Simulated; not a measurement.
## Pressure series in LaRh3B2

The reference is LaRh3B2 (space group P6/mmm, No. 191).

```
LaRh3B2
1.0
    5.44243     0.00000     0.00000
   -2.72122     4.71329     0.00000
    0.00000     0.00000     3.12403
La B Rh
1 2 3
Direct
  0.00000   0.00000   0.00000
  0.33333   0.66667   0.00000
  0.66667   0.33333   0.00000
  0.50000   0.00000   0.50000
  0.50000   0.50000   0.50000
  0.00000   0.50000   0.50000
```

Cell and atoms are relaxed at each pressure.

Computed with an electronic-structure code, PBEsol, PAW, cutoff 420 eV, spin-orbit coupling left out.

Notes on the quantities. enthalpy: H = E + PV relative to the base's energy.

```csv
variant,enthalpy,lattice parameter a
base,–,5.442 Å
pressure 0.3 GPa,+0.02 eV/atom,…
pressure 0.7 GPa,+0.06 eV/atom,5.438 Å
pressure 1.5 GPa,+0.12 eV/atom,5.432 Å
pressure 3 GPa,+0.25 eV/atom,5.422 Å
pressure 5 GPa,+0.41 eV/atom,…
pressure 7.5 GPa,+0.62 eV/atom,…
pressure 10 GPa,+0.82 eV/atom,…
```

Problem. Complete the table.

Solution. 
- pressure 0.3 GPa, lattice parameter a: 5.440 Å
- pressure 5 GPa, lattice parameter a: 5.410 Å
- pressure 7.5 GPa, lattice parameter a: 5.395 Å
- pressure 10 GPa, lattice parameter a: 5.383 Å

Load acts through the strain it causes; cell and atoms are relaxed under it. No phonon test of stability was made. Competing high-pressure phases were not computed. All final runs are without spin polarisation.
